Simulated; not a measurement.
Starting geometry of a relaxation of a model of amorphous Zr20O43Y2, as a machine-learned potential (CHGNet) left it. It is a model cell: composition and starting density were chosen by hand, and all elements were melted together.

```
Y2Zr20O43
1.0
    9.45688     0.00000     0.00000
    0.00000     9.45688     0.00000
    0.00000     0.00000     9.45688
Zr O Y
20 43 2
Direct
  0.68348   0.49435   0.16176
  0.04972   0.40421   0.26740
  0.84675   0.68175   0.81727
  0.06865   0.87332   0.54373
  0.55821   0.38877   0.76203
  0.08684   0.99965   0.88655
  0.31107   0.67410   0.29092
  0.39524   0.73686   0.73083
  0.33815   0.07186   0.63271
  0.17452   0.47982   0.94207
  0.42064   0.19394   0.02926
  0.63385   0.92297   0.43327
  0.80891   0.55788   0.49522
  0.68263   0.05934   0.84033
  0.88795   0.32000   0.94118
  0.17731   0.02786   0.24182
  0.56912   0.81161   0.10238
  0.83335   0.11116   0.22309
  0.48247   0.29576   0.36571
  0.93320   0.20495   0.61076
  0.99238   0.00722   0.10572
  0.49384   0.61339   0.18575
  0.53482   0.00750   0.01251
  0.74036   0.91304   0.22843
  0.74321   0.68608   0.05527
  0.71531   0.73986   0.47531
  0.37011   0.38077   0.91144
  0.94863   0.53642   0.94859
  0.72841   0.24516   0.69865
  0.49679   0.92198   0.61401
  0.24587   0.99624   0.45380
  0.22086   0.61184   0.78370
  0.53018   0.33443   0.15813
  0.47592   0.84845   0.30743
  0.02209   0.18082   0.33012
  0.68084   0.41572   0.94346
  0.08135   0.31330   0.06251
  0.89767   0.57177   0.28414
  0.64302   0.14440   0.37288
  0.02375   0.86530   0.34521
  0.48640   0.16442   0.80056
  0.86949   0.01216   0.53857
  0.24843   0.90201   0.75594
  0.26384   0.44641   0.35754
  0.22617   0.82937   0.17013
  0.98592   0.40050   0.49628
  0.11218   0.08969   0.66467
  0.15562   0.57427   0.14427
  0.35105   0.16319   0.24553
  0.75377   0.15027   0.02365
  0.73694   0.52692   0.69936
  0.05796   0.35507   0.77409
  0.84312   0.33595   0.17417
  0.24068   0.07908   0.01076
  0.00590   0.80718   0.91039
  0.45191   0.53843   0.65205
  0.72956   0.86001   0.81068
  0.37621   0.27706   0.56556
  0.91162   0.11917   0.82786
  0.47565   0.73659   0.91660
  0.23839   0.70288   0.50017
  0.95934   0.69503   0.62567
  0.64679   0.44770   0.38871
  0.21143   0.47083   0.59181
  0.97001   0.75591   0.14407
```

Calculation: PBE, scalar-relativistic without spin-orbit coupling (plane waves to 420 eV, PAW). Sampling: the zone centre alone; Fermi-Dirac width 0.02 eV; no spin polarisation. The cell may change its shape at fixed volume.

Bonds are counted up to Zr-Zr 3.41 Å, Zr-O 2.68 Å, Zr-Y 3.58 Å, O-O 1.58 Å, O-Y 2.82 Å, Y-Y 3.74 Å. Two cations that share two anions don't count as bonded, nor two that share one unless they lie closer than Zr-Zr 3.32 Å, Zr-Y 3.48 Å, Y-Y 3.64 Å.

**Question.** What does the relaxation do?

**Answer.** The energy falls by 16 meV/atom in 21 steps, and the largest force component goes from 0.77 to 0.015 eV/Å. The run converged. Stress components of up to 1.4 GPa stay. Mean coordination at one set of cut-offs (metal atoms count anions alone where O, N, F or Cl are present): Zr 6.25 to 6.30, O 3.28 to 3.28, Y 8.00 to 7.50.

**Question.** Which 6 atoms move most, and how (Å, apart from the cell's own change and a common shift)?

**Answer.** 
```csv
atom,dx,dy,dz
O30,0.28,0.36,0.05
O60,-0.30,-0.15,0.12
O49,0.24,-0.20,-0.01
Zr4,-0.15,0.23,0.04
O50,-0.24,0.08,-0.09
O61,0.23,-0.12,0.04
```
